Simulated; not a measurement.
The parent structure is MoP (space group P-6m2, No. 187; a = 3.206 Å, c = 3.174 Å).

Structures relaxed with PBEsol, PAW, 420 eV (scalar-relativistic without spin-orbit coupling).

Base:

Simulated powder pattern, Cu Kα1, λ = 1.54056 Å (kinematic, ideal powder, no thermal factors, no anomalous dispersion; the 10 strongest lines at most, above 2 %, up to 2θ = 90°):

| 2θ (°) | I/Imax (%) | hkl |
|---|---|---|
| 28.09 | 18 | (001) |
| 32.21 | 65 | (100) |
| 43.26 | 100 | (101) |
| 57.43 | 26 | (110) |
| 58.08 | 8.2 | (002) |
| 65.14 | 9.9 | (111) |
| 67.40 | 7.2 | (200) |
| 67.98 | 14 | (102) |
| 74.54 | 19 | (201) |
| 86.16 | 17 | (112) |

The change: a fraction x = 0.75 of the P sites is given to Sb, ordered in a cell of 8 atoms (starting symmetry Cmm2) and fully relaxed.

Starting cell:

```yaml
crystal:
  lattice:
    - [-3.47418, 0.00000, -3.43899]
    - [3.47418, 0.00000, -3.43899]
    - [0.00000, -6.01745, 0.00000]
  atoms:
    - { symbol: Mo, position: [0.00000, 0.00000, 0.00000] }
    - { symbol: Mo, position: [0.50000, 0.50000, 0.00000] }
    - { symbol: Mo, position: [0.75000, 0.25000, 0.50000] }
    - { symbol: Mo, position: [0.25000, 0.75000, 0.50000] }
    - { symbol: Sb, position: [0.50000, 0.00000, 0.83333] }
    - { symbol: Sb, position: [0.00000, 0.50000, 0.83333] }
    - { symbol: Sb, position: [0.25000, 0.25000, 0.33333] }
    - { symbol: P, position: [0.75000, 0.75000, 0.33333] }
```

After the change:

Simulated powder pattern, Cu Kα1, λ = 1.54056 Å (kinematic, ideal powder, no thermal factors, no anomalous dispersion; the 10 strongest lines at most, above 2 %, up to 2θ = 90°):

```
2θ (°)  I/Imax (%)    hkl
------  ----------  -----
29.53           16  (002)
30.15           41  (201)
39.32           55  (022)
39.81          100  (221)
52.13           15  (040)
52.78           27  (203)
53.94           14  (400)
61.41          9.6  (241)
68.76           20  (422)
77.36           17  (243)
```

The indices refer to each structure's own conventional cell; one index is shown for lines that coincide. The space group is now Cmm2 (No. 35).

Each cell is one ordered arrangement of few atoms, which overstates ordering effects compared with a random alloy. Stability against distortions was not tested. All final runs are without spin polarisation. An odd electron count without spin: MoP.
